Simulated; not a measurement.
Consider CaS in the rock salt structure (space group Fm-3m, No. 225; a = 5.712 Å). Axes: x, y, z lie along the cube axes.

Calculations: plane-wave PAW DFT at the PBE level (unnamed code 420 eV), no spin-orbit coupling.

It is then changed as follows: the cell is stretched by 1.00 % along z with no lateral relaxation; the atoms relax in the strained cell.

Task: Predict the stress tensor and what it implies for the stiffness.

Result: Stress of the strained cell less that of the base (GPa, compression positive):
```
  -0.24    0.00    0.00
   0.00   -0.24    0.00
   0.00    0.00   -1.16
```

Then −Δσ_ii/ε with ε = 0.0100 gives relaxed-ion elastic constants: C33 ≈ 116 GPa.

No phonon test of stability was made.
